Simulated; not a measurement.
Starting geometry of a relaxation of a model of amorphous Zr20O43W, as a machine-learned potential (CHGNet) left it. It is a model cell: composition and starting density were chosen by hand, and all elements were melted together.

```
CELL_PARAMETERS angstrom
      9.38928     0.00000     0.00000
      0.00000     9.38928     0.00000
      0.00000     0.00000     9.38928
ATOMIC_POSITIONS crystal
  Zr 0.15313 0.36089 0.96175
  Zr 0.89711 0.51560 0.17624
  Zr 0.79892 0.06153 0.67380
  Zr 0.54924 0.63938 0.38110
  Zr 0.12842 0.97613 0.74485
  Zr 0.46204 0.93881 0.55562
  Zr 0.40273 0.55688 0.70255
  Zr 0.98105 0.32215 0.48167
  Zr 0.77045 0.42248 0.78832
  Zr 0.70819 0.82235 0.92495
  Zr 0.83726 0.86860 0.29140
  Zr 0.31290 0.72966 0.04440
  Zr 0.01067 0.67690 0.86093
  Zr 0.54683 0.33163 0.08127
  Zr 0.28828 0.39875 0.33592
  Zr 0.62899 0.29913 0.44548
  Zr 0.10672 0.66369 0.51932
  Zr 0.17364 0.99342 0.33358
  Zr 0.42904 0.22728 0.72452
  Zr 0.91731 0.11846 0.02306
  O  0.78362 0.20959 0.86898
  O  0.88467 0.71498 0.06435
  O  0.10729 0.14268 0.91356
  O  0.23652 0.89970 0.53023
  O  0.89294 0.95136 0.86355
  O  0.30532 0.93467 0.16002
  O  0.52160 0.84144 0.04945
  O  0.96776 0.50847 0.58587
  O  0.98724 0.31565 0.10254
  O  0.01683 0.12710 0.62663
  O  0.48484 0.12604 0.01817
  O  0.32312 0.35880 0.11286
  O  0.49188 0.73162 0.57764
  O  0.38015 0.64991 0.23720
  O  0.81275 0.97956 0.46950
  O  0.79392 0.28500 0.60582
  O  0.00524 0.80384 0.66937
  O  0.52317 0.42911 0.29201
  O  0.35024 0.02945 0.73447
  O  0.16021 0.83867 0.91919
  O  0.04439 0.80167 0.35357
  O  0.08096 0.49022 0.33409
  O  0.76501 0.64747 0.31493
  O  0.97694 0.45137 0.85535
  O  0.82209 0.35646 0.34043
  O  0.58798 0.12590 0.58803
  O  0.43831 0.64577 0.89086
  O  0.73357 0.97551 0.11079
  O  0.72855 0.44429 0.04738
  O  0.30511 0.55870 0.48644
  O  0.60740 0.17893 0.24449
  O  0.27498 0.36732 0.77525
  O  0.58830 0.86470 0.33446
  O  0.63777 0.91927 0.74630
  O  0.99199 0.01848 0.20591
  O  0.60406 0.48954 0.56315
  O  0.40027 0.30028 0.52047
  O  0.77785 0.64504 0.81548
  O  0.20113 0.63588 0.72402
  O  0.15480 0.21797 0.37246
  O  0.14106 0.57806 0.03084
  O  0.40129 0.05038 0.36031
  O  0.54802 0.37538 0.83857
  W  0.50842 0.00127 0.18122
```

Calculation: PBE, scalar-relativistic without spin-orbit coupling (plane waves to 420 eV, PAW). Sampling: the zone centre alone; Fermi-Dirac width 0.02 eV; no spin polarisation. The cell may change its shape at fixed volume.

Neighbours within Zr-Zr 3.41 Å, Zr-O 2.80 Å, Zr-W 3.22 Å, O-O 1.58 Å, O-W 2.51 Å, W-W 3.04 Å count as bonded. Two cations that share two anions don't count as bonded, nor two that share one unless they lie closer than Zr-Zr 3.32 Å, Zr-W 3.14 Å, W-W 2.95 Å.

Question: What does the relaxation do?

Answer: The energy falls by 16 meV/atom in 19 steps, and the largest force component goes from 0.60 to 0.024 eV/Å. The calculation finished and met its thresholds. Stress components of up to 2.5 GPa stay. Mean coordination at one set of cut-offs (metal atoms count anions alone where O, N, F or Cl are present): Zr 6.60 to 6.60, O 3.23 to 3.23, W 7.00 to 7.00.

Question: Which 12 atoms move most, and how (Å, apart from the cell's own change and a common shift)?

Answer: 
```tsv
atom	dx	dy	dz
Zr19	0.12	-0.22	0.45
O44	-0.05	0.09	0.38
O52	0.20	-0.13	0.30
O34	0.22	0.08	-0.25
O31	0.00	0.13	-0.25
O59	-0.02	-0.28	-0.04
O28	-0.06	-0.19	0.19
O57	-0.02	0.15	0.22
O61	0.25	0.01	-0.03
O27	0.02	0.18	-0.17
Zr15	0.04	-0.17	0.17
O42	0.07	-0.12	0.19
```
